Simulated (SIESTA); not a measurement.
A self-consistent single point of Lu2SeO2 (P3m1, 5 atoms in the cell) with SIESTA.

Method of the run: SIESTA with GGA PBEsol, numerical atomic orbitals TZDP, PseudoDojo PBEsol standard norm-conserving potentials (rewritten from UPF to PSML).

The change in words: lattice scaled by 0.98; PAO.BasisSize: TZP → TZDP. Reference geometry:
```
CELL_PARAMETERS angstrom
      3.72723     0.00000     0.00000
     -1.86361     3.22788     0.00000
      0.00000     0.00000     6.66678
ATOMIC_POSITIONS crystal
  Lu 0.33333 0.66667 0.30070
  Lu 0.66667 0.33333 0.70680
  Se 0.00000 0.00000 0.00000
  O  0.33333 0.66667 0.62510
  O  0.66667 0.33333 0.37490
```

Reference input (self-consistent single point, DFT, GGA PBEsol, numerical atomic orbitals TZP, PseudoDojo PBEsol standard norm-conserving potentials (rewritten from UPF to PSML)): XC.functional = GGA; XC.authors = PBEsol; potentials = PseudoDojo PBEsol standard; PAO.BasisSize = TZP; PAO.EnergyShift = 0.01 Ry; MeshCutoff = 400 Ry; kgrid.MonkhorstPack = 3 3 2; OccupationFunction = FD; ElectronicTemperature = 20 meV; MaxSCFIterations = 150; SCF.Mixer.Method = Broyden; SCF.Mixer.Weight = 0.2. This run's input differs from it in these lines:

```diff
@@ -11,7 +11,7 @@
 %endblock ChemicalSpeciesLabel
-LatticeConstant              3.727228 Ang
+LatticeConstant              3.652683 Ang
 %block LatticeVectors
      1.000000000    0.000000000    0.000000000
-    -0.500000000    0.866025636    0.000000000
-     0.000000000    0.000000000    1.788670025
+    -0.500000137    0.866025877    0.000000000
+     0.000000000    0.000000000    1.788670136
 %endblock LatticeVectors
@@ -19,7 +19,7 @@
 %block AtomicCoordinatesAndAtomicSpecies
-    -0.000001864    2.151917743    2.004701047  1
-     1.863615864    1.075957257    4.712080811  1
+    -0.000002160    2.108879721    1.964606912  1
+     1.826343160    1.054438279    4.617838926  1
      0.000000000    0.000000000    0.000000000  2
-    -0.000001864    2.151917743    4.167404803  3
-     1.863615864    1.075957257    2.499376197  3
+    -0.000002160    2.108879721    4.084056470  3
+     1.826343160    1.054438279    2.449388531  3
 %endblock AtomicCoordinatesAndAtomicSpecies
@@ -28,3 +28,3 @@
 XC.authors                   PBEsol
-PAO.BasisSize                TZP
+PAO.BasisSize                TZDP
 PAO.EnergyShift              0.01 Ry
```

The program printed (abridged):

```
reinit: Reading from file input.fdf

reinit: System Name: Lu2SeO2
reinit: System Label: Lu2SeO2

POLgen: Polarization orbital for state 2p
Split-norm parameter is too small, (degenerate 2nd zeta):   0.150000
stopping program
stopping program

Stopping Program from Node:    0
Stopping Program from Node:    0
```

The program stopped before any SCF iteration, while it built the basis of oxygen: TZDP asks for a second polarization orbital on O 2p, which could not be split off at the split norm of 0.15. The scaled lattice plays no part in this.

The starting cell comes from a database of computed structures (which also holds hypothetical and non-ambient phases and stackings), without a prior relaxation at this level. Its lattice was rescaled by up to half a per cent. One atom was moved a little off its site on purpose. For this run, on top of that: lattice scaled by 0.98.
